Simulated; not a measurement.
A geometry from early in the relaxation of Ni on the 1x1 (110) surface of zinc-blende GaAs (cut with top plane As + Ga), one in a 2x1 cell, started at the site 'hollow As-As-Ga-Ga'.

Host crystal: zinc-blende GaAs, with a band gap (PBE, scalar-relativistic without spin-orbit coupling).

```xyz
21
Lattice="8.1256 0.0000 0.0000 0.0000 5.7457 0.0000 0.0000 0.0000 27.5000" Properties=species:S:1:pos:R:3 pbc="T T T"
As     0.0000     4.3789     9.4555
As     4.0628     4.3789     9.4555
Ga     2.0314     3.1768    10.1415
Ga     6.0942     3.1768    10.1415
As     2.0314     1.3033    11.7237
As     6.0942     1.3033    11.7237
Ga     0.0000    -0.1442    11.6457
Ga     4.0628    -0.1442    11.6457
As     0.0000     4.2233    13.7500
As     4.0628     4.2233    13.7500
Ga     2.0314     2.7660    13.7499
Ga     6.0942     2.7660    13.7499
As     2.0314     1.3034    15.7762
As     6.0942     1.3034    15.7762
Ga     0.0000    -0.1441    15.8544
Ga     4.0628    -0.1441    15.8544
As     0.0000     4.3788    18.0446
As     4.0628     4.3788    18.0446
Ga     2.0314     3.1768    17.3585
Ga     6.0942     3.1768    17.3585
Ni     0.0000     1.3591    18.8246
```

Slab: 21 atoms, 8.6 Å thick at the start under the adsorbate (thin: gaps and levels are the slab's own); k 3x4x1, smearing 0.01 eV, dipole-corrected; one frame; start symmetry kept, larger cells not searched; spin-polarised, no spin-orbit, no U, no dispersion correction.

Problem. Which of the free atoms feel forces over three tenths of the largest in PBE run with an electronic-structure code, and what are they? Held atoms (counted from 1): 1, 2, 3, 4, 5, 6, 7, 8.

Solution. 

| atom | Fx (eV/Å) | Fy | Fz |
|---|---|---|---|
| Ni21 | 0.00 | 0.01 | -1.17 |
| As17 | 0.00 | 0.68 | 0.68 |
| Ga19 | 0.10 | -0.59 | 0.46 |
| Ga20 | -0.10 | -0.59 | 0.46 |
| Ga15 | 0.00 | 0.29 | -0.26 |
